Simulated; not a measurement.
ZrAl₃ (I4/mmm, No. 139), relaxed (plane waves) with several density functionals, two of them with dispersion (D3(BJ) and the nonlocal rVV10). Each gives its own volume and its own bulk modulus:

```csv
level,V0 (Å³/atom),bulk modulus B0 (GPa),ln V0,ln B0
PBEsol-D3(BJ),16.452,116.7,2.8004,4.7596
LDA,16.650,112.8,2.8124,4.7256
rVV10,17.462,103.6,2.8600,4.6405
BLYP,18.107,88.76,2.8963,4.4859
```

### Question
Fit a straight line to ln B0 against ln V0. What does it predict for PBEsol, whose volume is 17.051 Å³/atom?

### Answer
With x = ln V0 and y = ln B0: means 2.84227 and 4.65290; Σ(Δx Δy) = -0.01588, Σ(Δx²) = 0.005879, so the slope is -2.70. At x = 2.8362 the line gives y = 4.65290 + (-2.70) × (2.8362 − 2.84227) = 4.6693, or 106.6 GPa. The run with PBEsol gives 108.5 GPa, +1.8 % from the line. The rows used scatter about it by up to 3.6 %, while the largest value lies 31 % above the smallest.

The program's density-functional and Hartree–Fock values are scalar-relativistic unless marked +SOC, with PAW data made under PBE.

The program is a code for electronic structure.
